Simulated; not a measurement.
**ZrSe$_{2}$ in the CdI2 type structure (space group P-3m1, No. 164; layered, stacked along the Cartesian z axis)**

```xyz
3
Lattice="3.7885 0.0000 0.0000 -1.8943 3.2810 0.0000 0.0000 0.0000 6.1821" Properties=species:S:1:pos:R:3 pbc="T T T"
Zr     0.0000     0.0000     0.0000
Se     0.0000     2.1873     1.5685
Se     1.8943     1.0937     4.6136
```

Method: r2SCAN+rVV10, without spin-orbit coupling. Settings: 10×10×6 k-points, 0.05 eV Fermi–Dirac smearing.

The volume per atom comes out as 25.61 Å³ and the density is 5.38 g/cm³. The band gap is 0.59 eV, indirect, Γ → L. The total energy is -5050.646 eV/atom (σ→0; compares only within this code and set-up).

Whether these cells are dynamically stable was not tested.
